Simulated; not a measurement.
Band offsets of GaP less AlP at a (110) junction, both in the zinc blende type on the lattice of AlP, plain interfaces, from a 11/7 superlattice relaxed at PBE. Every level ran on that geometry; hybrids on coarser meshes.

Values marked by level come from PBE (plane waves to 420 eV, PAW); HSE06 (plane waves to 420 eV, PAW); HSE06 with spin-orbit coupling (plane waves to 420 eV, PAW). Geometries and values that name no level are of the first. Values not marked SOC have no spin–orbit coupling; PBE gaps are too small against experiment. Its k-point mesh 6×5×1, Fermi–Dirac width 0.01 eV. HSE06 ran on meshes of its own (5×4×5, 4×3×1, 4×3×4); its edges and gaps are taken over the mesh and over extra points off it, mostly where PBE has its edges.

| level | valence offset (eV) | conduction offset (eV) | alignment |
|---|---|---|---|
| PBE | +0.48 | +0.42 | type II |
| HSE06 edges, PBE line-up | … | … | … |
| HSE06 | … | … | – |
| HSE06+SOC | … | … | … |

What belongs in the gaps?


- HSE06 edges, PBE line-up, valence offset (eV): +0.53
- HSE06 edges, PBE line-up, conduction offset (eV): +0.54
- HSE06 edges, PBE line-up, alignment: type II
- HSE06, valence offset (eV): +0.52
- HSE06, conduction offset (eV): +0.53
- HSE06+SOC, valence offset (eV): +0.53
- HSE06+SOC, conduction offset (eV): +0.56
- HSE06+SOC, alignment: type II

Against the last row, PBE's valence offset differs by -0.05 eV and its conduction offset by -0.14 eV (PBE less that row). The bulk runs with spin-orbit coupling used a coarser mesh (4×3×4) than those of HSE06 without it (5×4×5), so the small changes between these two rows can't be put down to spin-orbit coupling alone.
